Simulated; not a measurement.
Consider a periodic stack without vacuum, hcp Ru (1 0 0) on Si0.5Ge0.5, ordered in pairs of (001) planes (0 0 1) (film strained to the substrate, started from cuts of the bulks and a machine-learned relaxation; slabs Ge12Si18 and Ru32, which can lie off the formulas): substrate slab Ge12Si18, film Ru32, surface cells [[0, -1], [3, 1]] and [[2, 0], [1, 2]], film strained by -2.1 and +2.9 %, outermost planes Si/Si and Ru/Ru as cut, which need not be the usual terminations and can put a slab off its formula. Its start:

```
Ru16Ge6Si9
1.0
    5.60108     0.00000    -0.01921
    2.81209     8.40161     0.06376
   -2.19919     1.86720    22.81381
Ge Si Ru
12 18 32
Direct
  0.04621   0.97015   0.13967
  0.41106   0.34530   0.14032
  0.70599   0.65716   0.12692
  0.75782   0.13610   0.20387
  0.07588   0.48845   0.20017
  0.43243   0.79203   0.20045
  0.18305   0.93549   0.38563
  0.55677   0.23735   0.38439
  0.87066   0.58563   0.38181
  0.90452   0.06333   0.46200
  0.23871   0.38996   0.44442
  0.57639   0.75614   0.44494
  0.44290   0.12973   0.02778
  0.86119   0.19012   0.02482
  0.12366   0.66745   0.02941
  0.17338   0.18777   0.09989
  0.54292   0.49185   0.06025
  0.78764   0.86451   0.06532
  0.62860   0.94730   0.26300
  0.96798   0.28846   0.26244
  0.29807   0.61933   0.26544
  0.32881   0.10397   0.32062
  0.66441   0.43340   0.32188
  0.99702   0.77562   0.32272
  0.79316   0.86446   0.52075
  0.10414   0.22858   0.51515
  0.43958   0.55944   0.49252
  0.45751   0.02483   0.57287
  0.77910   0.42325   0.56164
  0.16386   0.62872   0.56196
  0.67052   0.24413   0.62625
  0.17829   0.26299   0.61810
  0.89802   0.78523   0.62439
  0.42140   0.76628   0.61746
  0.31896   0.50058   0.65903
  0.81085   0.51068   0.65821
  0.54832   0.00146   0.67375
  0.06960   0.00536   0.65864
  0.48300   0.24021   0.73332
  0.98345   0.24206   0.72516
  0.73481   0.73297   0.73224
  0.24112   0.73511   0.72567
  0.12619   0.48052   0.76327
  0.62924   0.47816   0.76414
  0.36087   0.97450   0.76992
  0.88609   0.97959   0.76505
  0.27893   0.21271   0.83244
  0.79606   0.21077   0.83250
  0.53682   0.70698   0.83557
  0.04071   0.71382   0.83173
  0.93665   0.45249   0.86834
  0.42964   0.45166   0.86805
  0.17514   0.94914   0.87320
  0.67756   0.95360   0.86864
  0.10224   0.18458   0.94018
  0.58829   0.18904   0.93453
  0.33473   0.67905   0.94024
  0.86257   0.68567   0.93571
  0.73709   0.44254   0.97296
  0.24922   0.41432   0.98687
  0.98768   0.93446   0.98113
  0.50069   0.90576   0.97411
```

The start was prepared with a machine-learned potential, and the result is one local minimum, with the in-plane cell held and forces under 0.04 eV/Å; the film can end far from its bulk form.

All values below come from PBE (plane waves to 420 eV, PAW). Scalar-relativistic, without spin–orbit coupling; the runs are not spin-polarised; PBE gaps are too small against experiment. Its k-point mesh 5×3×1, Fermi–Dirac width 0.05 eV.

### Question
Predict the relaxed interface.

### Answer
interface area: 47.1 Å²
period: 22.97 Å
heights between the nearest atoms of the two slabs at the two interfaces: 1.25 and 1.17 Å
Ru–Si contacts across the interfaces within 1.22 times the sum of covalent radii: 28, mean 2.47 Å
